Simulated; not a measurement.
The starting structures come from a database of crystals and need not be the phases stable at ambient conditions.

```yaml
crystal:
  lattice:
    - [8.71568, 0.00000, 0.00000]
    - [-4.35784, 9.30019, 0.00000]
    - [0.00000, -3.17427, 4.40969]
  atoms:
    - { symbol: Sr, position: [0.30745, 0.93460, 0.18460] }
    - { symbol: Sr, position: [0.69255, 0.06540, 0.81540] }
    - { symbol: Sr, position: [0.37285, 0.30745, 0.05745] }
    - { symbol: Sr, position: [0.62715, 0.69255, 0.94255] }
    - { symbol: Sr, position: [0.06540, 0.37285, 0.62285] }
    - { symbol: Sr, position: [0.93460, 0.62715, 0.37715] }
    - { symbol: Co, position: [0.66667, 0.33333, 0.58333] }
    - { symbol: Co, position: [0.33333, 0.66667, 0.41667] }
    - { symbol: C, position: [0.45141, 0.30292, 0.55292] }
    - { symbol: C, position: [0.54859, 0.69708, 0.44708] }
    - { symbol: C, position: [0.14849, 0.45141, 0.20141] }
    - { symbol: C, position: [0.85151, 0.54859, 0.79859] }
    - { symbol: C, position: [0.69708, 0.14849, 0.39849] }
    - { symbol: C, position: [0.30292, 0.85151, 0.60151] }
    - { symbol: N, position: [0.29559, 0.27247, 0.52247] }
    - { symbol: N, position: [0.70441, 0.72753, 0.47753] }
    - { symbol: N, position: [0.02312, 0.29559, 0.04559] }
    - { symbol: N, position: [0.97688, 0.70441, 0.95441] }
    - { symbol: N, position: [0.72753, 0.02312, 0.27312] }
    - { symbol: N, position: [0.27247, 0.97688, 0.72688] }
```

Space group of this cell: P6_3/m. The cell is taken as given; by PBEsol its mean pressure is -3.2 GPa.

Transport runs along the normal of the first two printed cell vectors, the (101) plane of the conventional cell.

The gap is the functional's own. No spin-orbit coupling. Mid-gap values are interpolated on the energy grid.

Problem. Estimate the band gap and the smallest decay constant κ at mid-gap that PBEsol returns for this system.

Solution. Gap 1.11 eV on a 8×8×8 mesh; κ = 0.338 1/Å, away from the zone centre, at (0.25, 0.5) in the plane's reciprocal vectors (4×4 wavevectors sampled).
